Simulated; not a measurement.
Consider the formation energy of La2O3 (P-3m1) from the elements. Reaction: 2 La (P6₃/mmc) + 3/2 O2 (gas) → La2O3 (P-3m1). The sign is products less reactants. The value is per atom of the solid.

La2O3 (P-3m1), 5 atoms in the cell, k-point mesh 12×12×6 on the run's own vectors.
```
La2O3
1.0
    3.94053     0.00000     0.00000
   -1.97027     3.41260     0.00000
    0.00000     0.00000     6.18795
La O
2 3
Direct
  0.66667   0.33333   0.75263
  0.33333   0.66667   0.24737
  0.66667   0.33333   0.35469
  0.33333   0.66667   0.64531
  0.00000   0.00000   0.00000
```

La (P6₃/mmc), 4 atoms in the cell, k-point mesh 18×18×6 on the run's own vectors. Conventional cell: a = 3.7694 Å, b = 3.7694 Å, c = 12.1134 Å, α = 90.00°, β = 90.00°, γ = 120.00°.

An isolated O2 molecule (triplet) in a box of 11 × 11 × 13 Å.

Plane-wave PAW calculations with the program, its PAW set soft_1, cutoff 420 eV, 500 eV for r2SCAN. The structures are at rest with PBE; other levels are single points on them. HSE06 runs on coarser k-point meshes, mended by the PBE difference between the two meshes. Some cells are metallic or hold partly filled levels, where a hybrid on a coarse mesh is less sure. Neutral cells; Fermi-Dirac smearing of at most 0.10 eV in the solids, energies taken to zero width. The lattices are those relaxed with PBE, so at other levels the solids can be strained, which adds to the spread. A dispersion term (D3(BJ), or D4 for r2SCAN) was computed beside these levels and is taken off wherever the name lacks it. Space groups of crystals are read within 0.01 Å. No zero-point or thermal terms. Cells are local rest points, mostly with their start's symmetry. Spin-orbit coupling is left out.

**Question.** Estimate the value that r2SCAN returns for this input.

**Answer.** -3.68 eV/atom, for 2 La (P6₃/mmc) + 3/2 O2 (gas) → La2O3 (P-3m1).

**Question.** What do the other levels give, and how wide is the spread?

**Answer.** 
```
Method  value (eV/atom)  less r2SCAN
------  ---------------  -----------
HSE06             -3.52         0.16
```

The levels shown span 0.16 eV/atom, from r2SCAN (-3.68) to HSE06 (-3.52).
